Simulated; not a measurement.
Rock-salt NbN (cubic form, which distorts at low temperature), treated with r²SCAN-D4 (plane waves, PAW).

Run with plane-wave cutoff 560 eV, 22×22×22 k mesh, Fermi–Dirac smearing 0.05 eV, no spin polarisation, scalar-relativistic PAW data made under PBE.

Cell (relaxed at this level):

```
CELL_PARAMETERS angstrom
      0.00000     2.20029     2.20029
      2.20029     0.00000     2.20029
      2.20029     2.20029     0.00000
ATOMIC_POSITIONS crystal
  Nb 0.00000 0.00000 0.00000
  N  0.50000 0.50000 0.50000
```

Predict the bulk modulus and pressure derivative B′ of the bulk modulus.


- bulk modulus = 327 GPa
- pressure derivative B′ of the bulk modulus = 4.4

The run finds no gap.

Measured, for comparison: bulk modulus 292 GPa (temperature not stated, not corrected to a static lattice, from elastic constants; as tabulated in arXiv:1102.4063). Computed (rounded) less measured: bulk modulus +12 %.

Note: symmetry holds this phase in the static calculation, where it need not be a minimum.

Computed values are for the static lattice.
